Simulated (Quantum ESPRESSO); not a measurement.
## Input and output of a self-consistent single point for GaSe (P6_3/mmc, 8 atoms in the cell) (Quantum ESPRESSO)

Level of theory: revPBE, GBRV 1.5 ultrasoft (PBE) pseudopotentials (plane waves; Quantum ESPRESSO).

Input:

```fortran
&control
 calculation = 'scf'
 prefix = 'gase'
 outdir = './work'
 pseudo_dir = './'
 tprnfor = .true.
 tstress = .true.
/
&system
 ibrav = 4
 A = 3.7725697358
 C = 16.5256100000
 nat = 8
 ntyp = 2
 ecutwfc = 50
 ecutrho = 250
 occupations = 'fixed'
 nbnd = 52
 input_dft = 'revpbe'
/
&electrons
 conv_thr = 1.0d-9
 mixing_beta = 0.5
/
ATOMIC_SPECIES
Ga    69.7230  ga_pbe_v1.4.uspp.F.UPF
Se    78.9710  se_pbe_v1.uspp.F.UPF
ATOMIC_POSITIONS crystal
Ga    0.3333333333    0.6666666667    0.1761400000
Ga    0.6666666667    0.3333333333    0.8238600000
Ga    0.6666666667    0.3333333333    0.6761400000
Ga    0.3333333333    0.6666666667    0.3238600000
Se    0.3333333333    0.6666666667    0.6061300000
Se    0.6666666667    0.3333333333    0.3938700000
Se    0.6666666667    0.3333333333    0.1061300000
Se    0.3333333333    0.6666666667    0.8938700000
K_POINTS automatic
4 4 1  0 0 0
```

The program printed (abridged):

```
     G-vector sticks info
     --------------------
     sticks:   dense  smooth     PW     G-vecs:    dense   smooth      PW
     Sum         871     703    199                91651    65547   10101

     bravais-lattice index     =            4
     lattice parameter (alat)  =       7.1291  a.u.
     unit-cell volume          =    1374.5460 (a.u.)^3
     number of atoms/cell      =            8
     number of atomic types    =            2
     number of electrons       =       100.00
     number of Kohn-Sham states=           52
     kinetic-energy cutoff     =      50.0000  Ry
     charge density cutoff     =     250.0000  Ry
     scf convergence threshold =      1.0E-09
     mixing beta               =       0.5000
     number of iterations used =            8  plain     mixing
     Exchange-correlation= REVPBE
                           (   1   4   4   4   0   0   0)

     crystal axes: (cart. coord. in units of alat)
               a(1) = (   1.000000   0.000000   0.000000 )
               a(2) = (  -0.500000   0.866025   0.000000 )
               a(3) = (   0.000000   0.000000   4.380465 )

     reciprocal axes: (cart. coord. in units 2 pi/alat)
               b(1) = (  1.000000  0.577350 -0.000000 )
               b(2) = (  0.000000  1.154701  0.000000 )
               b(3) = (  0.000000 -0.000000  0.228286 )

     ./ga_pbe_v1.4.uspp.F.UPF
     Pseudo is Ultrasoft + core correction, Zval = 19.0
     Using radial grid of  871 points,  6 beta functions with:
     Q(r) pseudized with  8 coefficients,  rinner =    1.250   1.250   1.250
                                                       1.250   1.250

     ./se_pbe_v1.uspp.F.UPF
     Pseudo is Ultrasoft + core correction, Zval =  6.0
     Using radial grid of  877 points,  6 beta functions with:
     Q(r) pseudized with  8 coefficients,  rinner =    1.300   1.300   1.300
                                                       1.300   1.300

     atomic species   valence    mass     pseudopotential
     Ga               19.00    69.72300     Ga( 1.00)
     Se                6.00    78.97100     Se( 1.00)

     24 Sym. Ops., with inversion, found (12 have fractional translation)

   Cartesian axes

     site n.     atom                  positions (alat units)
         1        Ga     tau(   1) = (  -0.0000000   0.5773503   0.7715751  )
         2        Ga     tau(   2) = (   0.5000000   0.2886751   3.6088900  )
         3        Ga     tau(   3) = (   0.5000000   0.2886751   2.9618077  )
         4        Ga     tau(   4) = (  -0.0000000   0.5773503   1.4186574  )
         5        Se     tau(   5) = (  -0.0000000   0.5773503   2.6551313  )
         6        Se     tau(   6) = (   0.5000000   0.2886751   1.7253338  )
         7        Se     tau(   7) = (   0.5000000   0.2886751   0.4648988  )
         8        Se     tau(   8) = (  -0.0000000   0.5773503   3.9155663  )

     number of k points=     4
                       cart. coord. in units 2pi/alat
        k(    1) = (   0.0000000   0.0000000   0.0000000), wk =   0.1250000
        k(    2) = (   0.0000000   0.2886751   0.0000000), wk =   0.7500000
        k(    3) = (   0.0000000  -0.5773503   0.0000000), wk =   0.3750000
        k(    4) = (   0.2500000   0.4330127   0.0000000), wk =   0.7500000

     Dense  grid:    91651 G-vectors     FFT dimensions: (  36,  36, 160)

     Smooth grid:    65547 G-vectors     FFT dimensions: (  36,  36, 144)

     Initial potential from superposition of free atoms

     starting charge      95.9997, renormalised to     100.0000

     Self-consistent Calculation

     iteration #  1     ecut=    50.00 Ry     beta= 0.50
     Davidson diagonalization with overlap
     ethr =  1.00E-02,  avg # of iterations =  2.0

     total energy              =   -1829.54508183 Ry
     estimated scf accuracy    <      16.24036339 Ry

     iteration #  2     ecut=    50.00 Ry     beta= 0.50
     Davidson diagonalization with overlap
     ethr =  1.00E-02,  avg # of iterations =  3.0

     total energy              =   -1835.50783094 Ry
     estimated scf accuracy    <       5.68982782 Ry

     iteration #  3     ecut=    50.00 Ry     beta= 0.50
     Davidson diagonalization with overlap
     ethr =  5.69E-03,  avg # of iterations =  2.0

     total energy              =   -1836.49990325 Ry
     estimated scf accuracy    <       0.92942601 Ry

   [... 9 blocks of this kind left out ...]

     iteration # 13     ecut=    50.00 Ry     beta= 0.50
     Davidson diagonalization with overlap
     ethr =  2.74E-12,  avg # of iterations =  4.5

     total energy              =   -1836.60687881 Ry
     estimated scf accuracy    <          1.1E-09 Ry

     iteration # 14     ecut=    50.00 Ry     beta= 0.50
     Davidson diagonalization with overlap
     ethr =  1.13E-12,  avg # of iterations =  3.2

     End of self-consistent calculation

          k = 0.0000 0.0000 0.0000 (  8111 PWs)   bands (ev):

   -88.1916 -88.1916 -88.1915 -88.1915 -88.1903 -88.1903 -88.1902 -88.1902
   -88.1563 -88.1561 -88.1408 -88.1407  -8.7529  -8.7525  -8.6201  -8.6201
    -8.6200  -8.6200  -8.5542  -8.5542  -8.5542  -8.5542  -8.5527  -8.5527
    -8.5526  -8.5526  -8.4216  -8.4159  -8.4060  -8.4060  -8.4060  -8.4060
    -7.7816  -7.6717  -7.5513  -7.4334  -0.5643  -0.3018   1.8998   2.6739
     4.9443   4.9443   4.9957   5.0120   5.0120   5.0728   5.0728   5.1445
     5.1445   6.2523   7.3985   8.1431

          k = 0.0000 0.2887 0.0000 (  8200 PWs)   bands (ev):

   -88.1917 -88.1917 -88.1916 -88.1916 -88.1905 -88.1904 -88.1903 -88.1903
   -88.1563 -88.1562 -88.1407 -88.1406  -8.7774  -8.7745  -8.7061  -8.7040
    -8.6824  -8.6770  -8.6175  -8.6175  -8.5645  -8.5645  -8.5364  -8.5364
    -8.5309  -8.5308  -8.4474  -8.4465  -8.4095  -8.4095  -8.3245  -8.3244
    -7.1458  -7.0523  -6.9724  -6.8704  -0.3675  -0.2997   1.4567   1.5301
     2.4568   2.7780   3.0545   3.9544   4.1713   4.2640   4.3767   4.4811
     5.3011   5.6400   8.2947   8.6994

   [... 2 blocks of this kind left out ...]

     highest occupied, lowest unoccupied level (ev):     6.2523    7.3985

!    total energy              =   -1836.60687881 Ry
     estimated scf accuracy    <          5.6E-11 Ry

     The total energy is the sum of the following terms:
     one-electron contribution =   -1911.12374032 Ry
     hartree contribution      =     985.87114559 Ry
     xc contribution           =    -313.63090552 Ry
     ewald contribution        =    -597.72337856 Ry

     convergence has been achieved in  14 iterations

     Forces acting on atoms (cartesian axes, Ry/au):

     atom    1 type  1   force =     0.00000000    0.00000000    0.00422708
     atom    2 type  1   force =     0.00000000    0.00000000   -0.00422708
     atom    3 type  1   force =     0.00000000    0.00000000    0.00422708
     atom    4 type  1   force =    -0.00000000   -0.00000000   -0.00422708
     atom    5 type  2   force =    -0.00000000    0.00000000   -0.01063502
     atom    6 type  2   force =     0.00000000    0.00000000    0.01063502
     atom    7 type  2   force =     0.00000000    0.00000000   -0.01063502
     atom    8 type  2   force =     0.00000000    0.00000000    0.01063502

     Total force =     0.022889     Total SCF correction =     0.000069

          total   stress  (Ry/bohr**3)                   (kbar)     P=       37.55
   0.00027025   0.00000000  -0.00000000           39.75        0.00       -0.00
   0.00000000   0.00027025  -0.00000000            0.00       39.75       -0.00
  -0.00000000  -0.00000000   0.00022524           -0.00       -0.00       33.13

   JOB DONE.
```

The run converged in 14 iterations.

The starting cell comes from a database of computed structures (which also holds hypothetical and non-ambient phases and stackings), without a prior relaxation at this level. With a pressure of about 4 GPa the cell is away from its equilibrium volume at this level.

Cost on one core of a shared machine: roughly 60 s.
